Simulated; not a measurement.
Take TiAl (space group P4/mmm, No. 123; a = 2.824 Å, c = 4.075 Å; relaxed with 0.1 eV smearing) as the base. Axes: x, y, z lie along a, b, c of the conventional cell.

Level of theory: Kohn–Sham DFT with the PBE functional, run with PAW and 420 eV plane waves, no spin-orbit coupling.

Strains are applied to the cell and any free atomic positions relax; under biaxial strain the out-of-plane vector relaxes too.

One change was made to it. Results:

```csv
quantity,base,after
"pressure (mean of the normal stresses, compression positive)",0.0 GPa,1.2 GPa
```

### Question
Name the change that was made.
A. biaxial strain −1.00 %, plane normal [001], relaxed out of plane
B. biaxial strain −2.00 %, plane normal [001], relaxed out of plane
C. biaxial strain +3.00 %, plane normal [001], relaxed out of plane

### Answer
A, biaxial strain −1.00 %, plane normal [001], relaxed out of plane. For comparison, the pressure in the other runs: biaxial strain −2.00 %, plane normal [001], relaxed out of plane gives 2.5 GPa; biaxial strain +3.00 %, plane normal [001], relaxed out of plane gives -2.8 GPa.

Whether these cells are dynamically stable was not tested. The final runs are not spin-polarised.
